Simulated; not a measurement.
A (0001) superlattice of 12 layers of AlN and 4 of GaN (both in the wurtzite type), in-plane lattice that of GaN; the cell holds Al12N16Ga4. The layers are 29.6 Å (AlN) and 10.5 Å (GaN) thick, and the averaged potential energy of an electron has a slope of +2.9 MV/cm × e in AlN.

Computed with PBE (plane waves to 420 eV, PAW). Spin–orbit coupling is left out. Its k-point mesh 9×9×1, Fermi–Dirac width 0.01 eV.

Task: What slope does periodicity ask of GaN, and what drop builds up across AlN?

Result: The potential must return over a period, so the slope in GaN is −(+2.9) × 29.6 / 10.5 = -8.2 MV/cm × e if the steps at the two interfaces cancel; the supercell shows -6.9. The drop across AlN is 0.86 eV.
